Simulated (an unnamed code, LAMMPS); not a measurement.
**Amorphous Si, 1000 atoms, melt quenched at 3 K/ps, density 0.99 of the crystal's**

Cell 27.44 × 27.44 × 27.44 Å, Si1000, 1000 atoms. Prepared with Stillinger-Weber potential (Si.sw) (LAMMPS): melt at 3000 K, cooled from 1800 to 500 K at 3 K/ps at fixed volume, minimised. 

Method: PBE, support functions at accuracy medium on the grid of 420 eV (PAW; the unnamed code).

Basis: localised support functions (accuracy medium) on a full density matrix. k-points: zone centre alone; occupations: Fermi-Dirac, 0.030 eV; spin polarisation not allowed. Spin-orbit coupling is left out.

Geometry partly relaxed: the largest remaining force component is 0.975 eV/Å.

- energy over the perfect crystal(s), per atom = 0.237 eV/atom
- electronic character of the cell = no gap resolved at this smearing
- coordination (neighbours within 2.833 Å) = 2.2 % 3-fold, 88.5 % 4-fold, 9.2 % 5-fold, 0.1 % 6-fold
- Si-Si bonds, mean ± spread = 2.417 ± 0.078 Å
- bond angles, mean ± spread = 108.3° ± 14.4°
- pressure = -2.07 GPa
- cost of the final run = very roughly 90 core-minutes, 15 SCF iterations, 19 GiB
